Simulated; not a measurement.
Amorphous cells of 8 compositions: the gap between the highest filled and lowest empty level at the zone centre, by PBE and by a single point of HSE06 on the same geometry (PBE, scalar-relativistic without spin-orbit coupling (plane waves to 420 eV, PAW); exact exchange cut at the cells' faces). The networks come from melt-quench runs on the CHGNet potential at compositions and starting densities chosen by hand, with anions pushed apart in the CHGNet dynamics, and DFT then relaxed them. The cells are small and were quenched far faster than real films, so single cells scatter. Defect or tail levels can set these gaps. The rows are the first to finish with both values and no moments.

```json
[
 {"cell": "A (In9Ga9Zn9O38Sn, 5.92 g/cm3)", "PBE gap x (eV)": "0.70", "HSE06 gap y (eV)": "2.25"},
 {"cell": "B (Si20O32C6H16, 1.80 g/cm3)", "PBE gap x (eV)": "0.81", "HSE06 gap y (eV)": "1.45"},
 {"cell": "C (Si18O26C12H24, 1.50 g/cm3)", "PBE gap x (eV)": "1.12", "HSE06 gap y (eV)": "2.04"},
 {"cell": "D (Si24O51La2, 2.52 g/cm3)", "PBE gap x (eV)": "2.18", "HSE06 gap y (eV)": "3.80"},
 {"cell": "E (Si24O48H2, 2.04 g/cm3)", "PBE gap x (eV)": "2.83", "HSE06 gap y (eV)": "withheld"},
 {"cell": "F (Si24O50Ti, 2.24 g/cm3)", "PBE gap x (eV)": "4.13", "HSE06 gap y (eV)": "5.89"},
 {"cell": "G (Si24O51Sc2, 2.28 g/cm3)", "PBE gap x (eV)": "4.38", "HSE06 gap y (eV)": "6.07"},
 {"cell": "H (Si24O49Mg, 2.22 g/cm3)", "PBE gap x (eV)": "4.54", "HSE06 gap y (eV)": "6.28"}
]
```

**Question.** Fit a straight line through the 7 full rows and predict the withheld value for E (Si24O48H2, 2.04 g/cm3).

**Answer.** Means: x = 2.551, y = 3.969. Slope = Σ(Δx Δy) / Σ(Δx²) = 21.86 / 18.44 = 1.19; the r.m.s. residual is 0.285. Prediction: 3.969 + 1.19 × (2.83 − 2.551) = 4.30. The run gave 3.94, 0.36 below the line.
